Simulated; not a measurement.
## A computed series for SnO: response to strain and stress

The reference is SnO in the litharge type structure (space group P4/nmm, No. 129; a = 3.8371 Å, c = 4.7586 Å; layered, stacked along the Cartesian z axis). Axes: x, y, z lie along a, b, c of the conventional cell.

Strains are applied to the cell and any free atomic positions relax; under stress the whole cell relaxes.

All numbers come from PBE-D3(BJ), no spin-orbit coupling.

Candidates:
(a) uniaxial stress, 3 GPa compression along x
(b) uniaxial stress, 2 GPa compression along x
(c) isotropic strain +5.69 %
(d) uniaxial stress, 5 GPa tension along x
(e) uniaxial strain ε_yy = +4.26 %

Notes on the quantities. energy relative to the base: free energy F.

Task: Order them by energy relative to the base, highest first.

Result: (c) isotropic strain +5.69 % (+66 meV/atom), (d) uniaxial stress, 5 GPa tension along x (+29 meV/atom), (a) uniaxial stress, 3 GPa compression along x (+15 meV/atom), (e) uniaxial strain ε_yy = +4.26 % (+8.8 meV/atom), (b) uniaxial stress, 2 GPa compression along x (+7.9 meV/atom)

Beyond what the load breaks, stability against distortions was not tested. Competing phases were not computed, and the real material may leave this structure well within this range. The final runs are not spin-polarised.
